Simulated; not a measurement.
The reference is MgTe in the zinc blende structure (space group F-43m, No. 216; a = 6.509 Å). Axes: x, y, z lie along the cube axes.

Structures relaxed with PBE (plane waves to 420 eV, PAW, spin-orbit coupling left out).

Base:

Simulated powder pattern, Cu Kα1, λ = 1.54056 Å (kinematic, ideal powder, no thermal factors, no anomalous dispersion; the 10 strongest lines at most, above 2 %, up to 2θ = 90°):

```tsv
2θ (°)	I/Imax (%)	hkl
23.65	100	(111)
27.38	31	(200)
39.11	55	(220)
46.22	49	(311)
56.50	9.3	(400)
62.10	20	(331)
63.90	11	(420)
70.86	19	(422)
75.89	15	(511)
88.87	15	(531)
```

Perturbation: compressive biaxial strain of 1.00 % in the plane normal to [001], as in epitaxy on a mismatched substrate; the out-of-plane cell vector and the atoms relax.

After the change:

Simulated powder pattern, Cu Kα1, λ = 1.54056 Å (kinematic, ideal powder, no thermal factors, no anomalous dispersion; the 10 strongest lines at most, above 2 %, up to 2θ = 90°):

```tsv
2θ (°)	I/Imax (%)	hkl
23.72	100	(111)
27.03	11	(020)
27.66	20	(200)
39.06	37	(220)
39.52	18	(202)
45.81	17	(131)
46.61	32	(311)
48.53	8.5	(222)
62.06	13	(331)
71.38	12	(422)
```

The indices refer to the base's conventional cell; one index is shown for lines that coincide. The space group is now I-4m2 (No. 119).

Whether these cells are dynamically stable was not tested.

The program is a quantum-chemistry and plane-wave code.
